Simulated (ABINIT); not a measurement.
Worked example: self-consistent single point of ZrO₂ (I4mm, 3 atoms in the cell) in ABINIT

Method: PBE, PAW (JTH v2.0 PBE PAW) (plane waves; ABINIT).

This input was run:

```
# ZrO2, JTH v2.0 PBE PAW
pp_dirpath "./"
pseudos "Zr.GGA_PBE-JTH.xml, O.GGA_PBE-JTH.xml"
acell 6.8354594818 6.8354594818 6.8354594818
rprim
        -0.0000000000    0.7071067812    0.7071067812
         0.7071067812    0.0000000000    0.7071067812
         0.7071067812    0.7071067812   -0.0000000000
natom 3
ntypat 2
znucl 40 8
typat 1 2 2
xred
         0.0097740000    0.0097740000    0.9902260000
         0.2500000000    0.2500000000    0.2500000000
         0.7500000000    0.7500000000    0.7500000000
ecut 48 Ry
pawecutdg 96 Ry
pawxcdev 0
ixc 11
occopt 3
tsmear 0.00036749
nband 17
kptopt 1
ngkpt 4 4 4
nshiftk 1
shiftk 0 0 0
nstep 100
toldfe 1.0e-09
prtwf 0
prtden 0
enunit 2
```

Output, abridged:

```
 Symmetries : space group I4 m m (#107); Bravais tI (body-center tetrag.)

 -outvars: echo values of preprocessed input variables --------
            acell      6.8354594818E+00  6.8354594818E+00  6.8354594818E+00 Bohr
             ecut      2.40000000E+01 Hartree
           enunit           2
              ixc          11
         kptrlatt        4    0    0      0    4    0      0    0    4
          kptrlen      2.73418379E+01
            natom           3
            nband          17
            ngfft          32      32      32
          ngfftdg          45      45      45
             nkpt          13
            nstep         100
             nsym           8
           ntypat           2
           occopt           3
        pawecutdg      4.80000000E+01 Hartree
         pawxcdev           0
            rprim     -0.0000000000E+00  7.0710678120E-01  7.0710678120E-01
                       7.0710678120E-01  0.0000000000E+00  7.0710678120E-01
                       7.0710678120E-01  7.0710678120E-01 -0.0000000000E+00
          spgroup         107
           toldfe      1.00000000E-09 Hartree
           tsmear      3.67490000E-04 Hartree
            typat      1  2  2
           useylm           1
             xred      9.7740000000E-03  9.7740000000E-03  9.9022600000E-01
                       2.5000000000E-01  2.5000000000E-01  2.5000000000E-01
                       7.5000000000E-01  7.5000000000E-01  7.5000000000E-01
            znucl       40.00000    8.00000

== DATASET  1 ==================================================================

 Exchange-correlation functional for the present dataset will be:
  GGA: Perdew-Burke-Ernzerhof functional - ixc=11
 Citation for XC functional:
  J.P.Perdew, K.Burke, M.Ernzerhof, PRL 77, 3865 (1996)

 Real(R)+Recip(G) space primitive vectors, cartesian coordinates (Bohr,Bohr^-1):
 R(1)=  0.0000000  4.8333998  4.8333998  G(1)= -0.1034469  0.1034469  0.1034469
 R(2)=  4.8333998  0.0000000  4.8333998  G(2)=  0.1034469 -0.1034469  0.1034469
 R(3)=  4.8333998  4.8333998  0.0000000  G(3)=  0.1034469  0.1034469 -0.1034469
 Unit cell volume ucvol=  2.2583338E+02 bohr^3
 Angles (23,13,12)=  6.00000000E+01  6.00000000E+01  6.00000000E+01 degrees

 Coarse grid specifications (used for wave-functions):

 getcut: wavevector=  0.0000  0.0000  0.0000  ngfft=  32  32  32
         ecut(hartree)=     24.000   => boxcut(ratio)=   2.12281

 Fine grid specifications (used for densities):

 getcut: wavevector=  0.0000  0.0000  0.0000  ngfft=  45  45  45
         ecut(hartree)=     48.000   => boxcut(ratio)=   2.06395

   5.94797163E+02                                ecore*ucvol(ha*bohr**3)

_setup2: Arith. and geom. avg. npw (full set) are    1268.922    1268.888

--- !BeginCycle
solver: {iscf: 17, nstep: 100, nline: 4, wfoptalg: 10, }
tolerances: {toldfe: 1.00E-09, }
...

     iter   Etot(hartree)      deltaE(h)  residm     nres2
 ETOT  1  -80.143044126767    -8.014E+01 2.564E-01 9.970E+01
 ETOT  2  -80.081769432541     6.127E-02 3.056E-03 6.574E+01
 ETOT  3  -80.026202246534     5.557E-02 2.566E-03 2.616E+00
 ETOT  4  -80.027287620264    -1.085E-03 1.464E-02 8.489E-01
 ETOT  5  -80.025798653199     1.489E-03 5.219E-04 5.243E-02
 ETOT  6  -80.025769013520     2.964E-05 8.694E-04 5.972E-04
 ETOT  7  -80.025776818740    -7.805E-06 5.319E-04 1.088E-03
 ETOT  8  -80.025775610116     1.209E-06 5.656E-04 6.922E-06
 ETOT  9  -80.025775680672    -7.056E-08 2.597E-04 3.306E-06
 ETOT 10  -80.025775681525    -8.524E-10 2.680E-04 2.438E-08
 ETOT 11  -80.025775681683    -1.583E-10 1.097E-04 4.180E-09

 At SCF step   11, etot is converged :
  for the second time, diff in etot=  1.583E-10 < toldfe=  1.000E-09

 Cartesian components of stress tensor (hartree/bohr^3)
  sigma(1 1)=  1.45037280E-05  sigma(3 2)=  0.00000000E+00
  sigma(2 2)=  1.45037280E-05  sigma(3 1)=  0.00000000E+00
  sigma(3 3)=  1.46538180E-05  sigma(2 1)=  0.00000000E+00

 ----iterations are completed or convergence reached----

 reduced coordinates (array xred) for    3 atoms
       0.009774000000      0.009774000000      0.990226000000
       0.250000000000      0.250000000000      0.250000000000
       0.750000000000      0.750000000000      0.750000000000
 cartesian forces (eV/Angstrom) at end:
    1      0.00000000000000    -0.00000000000000    -0.20906052485138
    2     -0.00000000000000     0.00000000000000     0.10453026242569
    3      0.00000000000000    -0.00000000000000     0.10453026242569
 frms,max,avg= 8.5348602E-02 2.0906052E-01   0.000E+00  0.000E+00 -2.287E-05 e/A
 length scales=  6.835459481800  6.835459481800  6.835459481800 bohr
              =  3.617169368009  3.617169368009  3.617169368009 angstroms
 Fermi (or HOMO) energy (hartree) =   0.40668   Average Vxc (hartree)=  -0.42954
 Eigenvalues (hartree) for nkpt=  13  k points:
 kpt#   1, nband= 17, wtk=  0.01563, kpt=  0.0000  0.0000  0.0000 (reduced coord)
  -1.44597   -0.63092   -0.63088   -0.63088   -0.34242   -0.25085    0.13504    0.13504
   0.13517    0.30315    0.30436    0.30436    0.44570    0.44773    0.56120    0.66099
   0.66189
      occupation numbers for kpt#   1
   2.00000    2.00000    2.00000    2.00000    2.00000    2.00000    2.00000    2.00000
   2.00000    2.00000    2.00000    2.00000    0.00000    0.00000    0.00000    0.00000
   0.00000
 prteigrs : prtvol=0 or 1, do not print more k-points.

 Fermi (or HOMO) energy (eV) =  11.06619   Average Vxc (eV)= -11.68847
 Eigenvalues (   eV  ) for nkpt=  13  k points:
 kpt#   1, nband= 17, wtk=  0.01563, kpt=  0.0000  0.0000  0.0000 (reduced coord)
 -39.34674  -17.16823  -17.16708  -17.16708   -9.31773   -6.82597    3.67456    3.67456
   3.67805    8.24905    8.28211    8.28211   12.12822   12.18346   15.27095   17.98644
  18.01089
 prteigrs : prtvol=0 or 1, do not print more k-points.

--- !EnergyTerms
comment             : Components of total free energy in Hartree
kinetic             :  2.74598664868412E+01
hartree             :  1.43683462129058E+01
xc                  : -1.27858571040562E+01
Ewald energy        : -6.72155403562138E+01
psp_core            :  2.63378758376886E+00
local_psp           : -5.75696652615101E+01
spherical_terms     :  1.30832805378523E+01
internal            : -8.00257819004121E+01
'-kT*entropy'       :  3.76314544942326E-16
total_energy        : -8.00257819004121E+01
total_energy_eV     : -2.17761226998875E+03
...

-Cartesian components of stress tensor (GPa)         [Pressure= -4.2819E-01 GPa]
- sigma(1 1)=  4.26714338E-01  sigma(3 2)=  0.00000000E+00
- sigma(2 2)=  4.26714338E-01  sigma(3 1)=  0.00000000E+00
- sigma(3 3)=  4.31130137E-01  sigma(2 1)=  0.00000000E+00

 Calculation completed.
```

The run converged in 11 iterations.

The starting cell has typed, rounded lattice constants, without a prior relaxation at this level. Its lattice was rescaled by up to half a per cent. One atom was moved a little off its site on purpose.
